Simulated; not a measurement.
A periodic model of liquid or glassy (it is in mid-quench) silicon (Si₁₂₀): The frame is taken from the quench, at a set temperature of 1377 K (mean kinetic temperature of the ramp that ends there 1516 K), run with the CHGNet potential and a short-range wall. The volume is set by the preparation, not predicted. It is a model cell: composition and starting density were chosen by hand, and all elements were melted together. Levels lie close to the Fermi energy in this frame, and no moments were tried. The stretch lasted under a few ps.

```xyz
120
Lattice="13.6488 0.0000 0.0000 0.0000 13.6488 0.0000 0.0000 0.0000 13.6488" Properties=species:S:1:pos:R:3 pbc="T T T"
Si     3.3841     4.8458     3.8197
Si     2.7676     6.4366     8.8904
Si     4.8390     7.3684     9.1716
Si     8.3818     7.8017    13.5289
Si    13.1109     5.8327     8.6067
Si     1.4034     6.7558     0.5407
Si     0.6795    13.1388     2.3588
Si     2.6331     5.1667     6.7858
Si     1.0585    11.9453     9.9441
Si     9.7171     7.6688    10.3996
Si     4.1035     3.4738     1.3126
Si     0.9580    10.4192     0.7634
Si     7.3077     3.7490     2.4204
Si    10.9572     0.4486     1.1608
Si    12.1762    13.1678     3.1742
Si     6.9811     4.1552    12.2226
Si     0.0174     4.8697     0.1909
Si     0.4422     6.3345     2.9967
Si     6.8554     9.2908    12.5324
Si    11.2301     5.5777     6.7470
Si     2.7266     5.2280    11.4826
Si    12.2781    10.0548     7.8786
Si     8.2139    12.4734     4.3972
Si    11.1224     4.6046     9.3777
Si     1.9778    11.3068     2.9027
Si     6.9394    10.8908     0.5946
Si    13.6411     9.3801    11.4505
Si     3.7116    11.5397    11.9309
Si     7.4460    10.0811    10.2683
Si     0.7055    11.6153     7.6385
Si     3.2782    12.4114     4.5573
Si     4.5441    13.1652     0.7019
Si    11.5337     9.4302    10.1868
Si     1.3479     4.8165     4.8499
Si     5.5362     5.3616     1.9426
Si     2.4662     8.8235     9.0831
Si    13.0897     3.1730     6.7782
Si     9.2413    12.6521     1.7183
Si    10.3434     3.8803    12.3774
Si    12.6786     0.8785     6.9656
Si     5.8446    12.3673    11.0740
Si     3.1420    11.1305     0.5841
Si     5.8968    11.9737     5.5585
Si    10.6866     0.9588    11.5470
Si     9.3675     4.2990     4.8990
Si     0.0999     8.4967    13.5576
Si    10.8735     1.9954     8.0092
Si     1.0860     4.2727     8.4434
Si    12.8953    11.8787    11.4388
Si     1.6000     0.4927     4.4343
Si     6.5527     5.8548     5.7764
Si     0.8374     0.1761    13.5794
Si     5.1319     9.7499     1.5759
Si    13.4270    10.4230     3.8276
Si     9.7311    13.3872     7.5977
Si     6.7736     7.9625     1.7804
Si    12.3705     2.5446    12.4455
Si     4.9168     2.8435    12.7781
Si     3.8849    12.4691     6.7336
Si    11.5310     4.6165     4.5347
Si    10.3016    11.0842     8.3559
Si     4.6253     8.4369     6.7940
Si     8.4044     5.6700     8.9487
Si    11.5972    10.6909     1.9646
Si     4.3993     6.9095    12.0715
Si     7.9184    10.6943     7.9783
Si    11.7144     6.0836     1.1846
Si     3.9998     6.7762     5.4084
Si    12.7155     0.4039    10.2534
Si     6.0691     3.8312     5.1465
Si     0.5570     4.5288    10.6698
Si     6.7939     2.8764     7.6656
Si     7.1036    13.2430    13.1602
Si     2.5934     2.5322     5.1275
Si     0.6988     8.5476     5.0456
Si    12.7727     2.7328     4.0942
Si     8.3324     1.0200     6.0098
Si     9.7049     4.7529     1.9630
Si     6.7481     8.7018     8.3355
Si     9.3524    10.3175     1.3010
Si     4.5949     9.0282    12.8940
Si     1.1380     0.1471     6.9506
Si     8.9304     1.6017     3.5581
Si    11.0251    10.2126     4.1799
Si     3.0186     1.1113     7.9238
Si    12.2845     0.1715    13.1684
Si     8.4915     3.4111     0.0834
Si    12.3307     6.8652     4.3735
Si     5.7459    11.3966     3.2329
Si     7.3439    12.7250     8.8920
Si     4.9032     0.7361    11.8213
Si     6.9505     0.0922     2.6208
Si     5.0039     1.8953     6.4809
Si    11.8800     6.8601    10.5078
Si     6.8256     7.6126    10.4100
Si     6.8091     9.8614     6.1766
Si     1.2870     2.6362     0.7274
Si     5.9616     5.3869     8.3640
Si     2.1256     9.5209     6.7940
Si    12.7856    11.6663     5.8366
Si     9.1090     1.0845    13.0996
Si    12.1769     8.1854     6.3342
Si     7.7426     3.7247     9.9485
Si    11.8068    12.7417     8.5820
Si     5.9842     1.6516     0.8672
Si     4.5349    13.5182     2.9770
Si    11.0796     8.3279     0.4653
Si     2.8131     5.7049     1.8214
Si     6.7017     6.5180    13.0181
Si     3.6236     1.6617    10.2036
Si     4.4420     2.7207     3.6441
Si     9.4979     3.6181     7.4101
Si     0.4695     4.1379     2.3436
Si    10.8992     2.5872     2.2694
Si    11.3256    10.3064    12.3049
Si     2.5393     3.0078    11.9625
Si     2.2723    10.0939    10.7896
Si    10.6762     6.2770    12.6156
Si    10.6233    12.8130     5.0676
Si     0.3514     8.0151     7.9431
```

The numbers are results of PBE, scalar-relativistic without spin-orbit coupling (plane waves to 420 eV, PAW), not measurements. Sampling: the zone centre alone; Fermi-Dirac width 0.1 eV; no spin polarisation. One k-point is coarse where levels lie close to the Fermi energy, as here: forces can move by some tenths of an eV/Å on a denser mesh.

Problem. What static pressure (without the ions' kinetic part) does the frame have on this sampling and cutoff?

Solution. -1.29 GPa

Problem. Which atoms bear the largest forces, and how large is the r.m.s. force component?

Solution. Si109 (3.45 eV/Å along [-0.69, -0.68, -0.23]), Si14 (2.90 eV/Å along [-0.49, 0.25, 0.83]), Si70 (2.81 eV/Å along [-0.21, -0.92, -0.32]), Si36 (2.70 eV/Å along [0.02, -0.64, -0.77]), Si51 (2.63 eV/Å along [-0.05, 0.86, 0.50]), Si86 (2.47 eV/Å along [0.38, -0.31, -0.87]), Si112 (2.43 eV/Å along [-0.67, 0.70, -0.23]), Si113 (2.28 eV/Å along [-0.18, -0.78, 0.60]). The r.m.s. component is 0.79 eV/Å.
